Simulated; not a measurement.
# SnTe, pressure series

Consider SnTe in the rock salt structure (space group Fm-3m, No. 225; a = 6.370 Å).

Cell and atoms are relaxed at each pressure.

The values are results of r2SCAN, spin-orbit coupling left out, not measurements.

Notes on the quantities. enthalpy: H = E + PV relative to the base's energy.

| variant | band gap | lattice parameter a | enthalpy |
|---|---|---|---|
| base | 0.13 eV | 6.370 Å | – |
| −2 GPa | 0.28 eV | 6.479 Å | -0.41 eV/atom |
| −1 GPa | 0.20 eV | 6.421 Å | -0.20 eV/atom |
| 0.9 GPa | 0.07 eV | 6.329 Å | +0.18 eV/atom |
| 2.1 GPa | zero | 6.278 Å | +0.41 eV/atom |
| 4.5 GPa | at most 0.07 eV | 6.192 Å | +0.87 eV/atom |
| 9 GPa | zero | 6.063 Å | +1.67 eV/atom |
| 15 GPa | zero | 5.931 Å | +2.68 eV/atom |
| 22.5 GPa | zero | 5.801 Å | +3.86 eV/atom |
| 30 GPa | zero | 5.701 Å | +4.98 eV/atom |

Spin-orbit coupling is missing from the scalar runs, and it is large for Te. Relaxations can't break the symmetry they start with, and stability was not tested. The cell may lie outside the range where this phase exists. Whether a small gap is open or closed can change with the level of theory. At 4.5 GPa the sampled k-points leave 0.07 eV between the bands, but the filled band still rises away from L, its highest sampled point. The true gap is therefore smaller and most likely zero, so this row doesn't show a gap that reopens.
